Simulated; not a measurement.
Consider this model of amorphous Ge-Sb-Te (Ge14Sb14Te35).

```yaml
crystal:
  lattice:
    - [13.29937, -0.32823, 0.06421]
    - [-0.32823, 13.63567, 0.47908]
    - [0.06421, 0.47908, 11.66852]
  atoms:
    - { symbol: Ge, position: [0.83925, 0.00155, 0.40329] }
    - { symbol: Ge, position: [0.72052, 0.25485, 0.80711] }
    - { symbol: Ge, position: [0.23731, 0.61644, 0.87424] }
    - { symbol: Ge, position: [0.97434, 0.71564, 0.86933] }
    - { symbol: Ge, position: [0.69395, 0.83254, 0.65478] }
    - { symbol: Ge, position: [0.63200, 0.04416, 0.06197] }
    - { symbol: Ge, position: [0.50172, 0.75021, 0.41119] }
    - { symbol: Ge, position: [0.06121, 0.40884, 0.96523] }
    - { symbol: Ge, position: [0.81041, 0.24387, 0.51364] }
    - { symbol: Ge, position: [0.09426, 0.22460, 0.70426] }
    - { symbol: Ge, position: [0.43112, 0.38590, 0.57113] }
    - { symbol: Ge, position: [0.49688, 0.67081, 0.72136] }
    - { symbol: Ge, position: [0.84752, 0.41357, 0.58676] }
    - { symbol: Ge, position: [0.40619, 0.60592, 0.14853] }
    - { symbol: Sb, position: [0.00668, 0.65740, 0.55332] }
    - { symbol: Sb, position: [0.79983, 0.27487, 0.11214] }
    - { symbol: Sb, position: [0.08368, 0.56144, 0.23111] }
    - { symbol: Sb, position: [0.68369, 0.53079, 0.24540] }
    - { symbol: Sb, position: [0.18699, 0.84039, 0.31297] }
    - { symbol: Sb, position: [0.68746, 0.10953, 0.65457] }
    - { symbol: Sb, position: [0.47349, 0.03583, 0.21690] }
    - { symbol: Sb, position: [0.66995, 0.60244, 0.92549] }
    - { symbol: Sb, position: [0.91825, 0.75004, 0.11802] }
    - { symbol: Sb, position: [0.42603, 0.95959, 0.80100] }
    - { symbol: Sb, position: [0.13972, 0.96097, 0.92811] }
    - { symbol: Sb, position: [0.22039, 0.28247, 0.32041] }
    - { symbol: Sb, position: [0.06643, 0.12509, 0.05608] }
    - { symbol: Sb, position: [0.40397, 0.11358, 0.49351] }
    - { symbol: Te, position: [0.91567, 0.89774, 0.92277] }
    - { symbol: Te, position: [0.96098, 0.84292, 0.34078] }
    - { symbol: Te, position: [0.46930, 0.19668, 0.69616] }
    - { symbol: Te, position: [0.52978, 0.46757, 0.07848] }
    - { symbol: Te, position: [0.69443, 0.30287, 0.33929] }
    - { symbol: Te, position: [0.91235, 0.25846, 0.88076] }
    - { symbol: Te, position: [0.59189, 0.22993, 0.98664] }
    - { symbol: Te, position: [0.00308, 0.47908, 0.70347] }
    - { symbol: Te, position: [0.16607, 0.04023, 0.69726] }
    - { symbol: Te, position: [0.19585, 0.06758, 0.24502] }
    - { symbol: Te, position: [0.14475, 0.75749, 0.73016] }
    - { symbol: Te, position: [0.97366, 0.16642, 0.44203] }
    - { symbol: Te, position: [0.19454, 0.62998, 0.42503] }
    - { symbol: Te, position: [0.62974, 0.93555, 0.87684] }
    - { symbol: Te, position: [0.67785, 0.43218, 0.71251] }
    - { symbol: Te, position: [0.70050, 0.77789, 0.42897] }
    - { symbol: Te, position: [0.87779, 0.53510, 0.40150] }
    - { symbol: Te, position: [0.81639, 0.05534, 0.14565] }
    - { symbol: Te, position: [0.38244, 0.79261, 0.57863] }
    - { symbol: Te, position: [0.22486, 0.35361, 0.54990] }
    - { symbol: Te, position: [0.42488, 0.82936, 0.21506] }
    - { symbol: Te, position: [0.47064, 0.55877, 0.37705] }
    - { symbol: Te, position: [0.24930, 0.46390, 0.13826] }
    - { symbol: Te, position: [0.85185, 0.97042, 0.64561] }
    - { symbol: Te, position: [0.37590, 0.50141, 0.76178] }
    - { symbol: Te, position: [0.00587, 0.32937, 0.18550] }
    - { symbol: Te, position: [0.15495, 0.75174, 0.09820] }
    - { symbol: Te, position: [0.68444, 0.73614, 0.11617] }
    - { symbol: Te, position: [0.43748, 0.28136, 0.32929] }
    - { symbol: Te, position: [0.81733, 0.68275, 0.72643] }
    - { symbol: Te, position: [0.40460, 0.74263, 0.91043] }
    - { symbol: Te, position: [0.19396, 0.26573, 0.91278] }
    - { symbol: Te, position: [0.35300, 0.04139, 0.99825] }
    - { symbol: Te, position: [0.58231, 0.01272, 0.44527] }
    - { symbol: Te, position: [0.82637, 0.50142, 0.04928] }
```

The numbers are results of PBE, scalar-relativistic without spin-orbit coupling, PAW (unnamed code default set, large-core Te) (plane waves to 420 eV), not measurements. Neutral PBE cell, which sets geometry, pressure and energy: sampling: a 2×2×2 Γ-centred mesh; Fermi-Dirac width 0.05 eV; no spin polarisation.

Preparation: random packing, a CHGNet melt and quench, and a DFT relaxation. The hot cell started wider than the set density and was brought back towards it in steps. It is the lowest in DFT energy of 4 quenches. It is a model cell: composition and starting density were chosen by hand, and all elements were melted together. No dispersion term was used. Its density started from a set value of 5.65 and ended at 5.65 g/cm³. The quench (nominally 12 K/ps over its main leg) was far faster than any real one, so the model tends to hold more defects than a real film. A cell of this size samples the disorder only roughly. The volume was held where the preparation left it and the shape relaxed.

### Question
Give the pressure and the spacing of the highest filled and lowest empty levels.

### Answer

```json
{
 "Pressure on a 2×2×2 Γ-centred mesh": "0.46 GPa",
 "Largest force and stress component on that mesh (the relaxation ran on one k-point at (1/4, 1/4, 1/4))": "0.19 eV/Å and 0.5 GPa",
 "Gap on a 2×2×2 Γ-centred mesh (PBE)": "0.27 eV",
 "Gap at the zone centre (PBE)": "0.46 eV",
 "Distance between the nearest levels spread over more than a fifth of the atoms or a third of the atoms of their main element (six at least) (PBE, zone centre)": "0.46 eV"
}
```

### Question
At PBE and the zone centre, how localised are the states just below and above the Fermi level (participation number: the atoms over which a state spreads)?

### Answer
The highest filled state is spread over 27.6 atoms' worth, largest on Te40, with weights by element (charge in smoothed Voronoi cells) Te 0.71, Sb 0.15, Ge 0.14. The lowest empty state is spread over 29.4 atoms' worth, largest on Sb23, with weights by element (charge in smoothed Voronoi cells) Te 0.53, Sb 0.30, Ge 0.18.

The gap is 0.46 eV at the zone centre but 0.27 eV on the 2×2×2 mesh: the bands' dispersion is comparable to the gap itself, so it is a value of this cell and mesh.

Bonds are counted up to Ge-Ge 2.85 Å, Ge-Sb 3.20 Å, Ge-Te 3.06 Å, Sb-Sb 3.34 Å, Sb-Te 3.42 Å, Te-Te 3.31 Å.
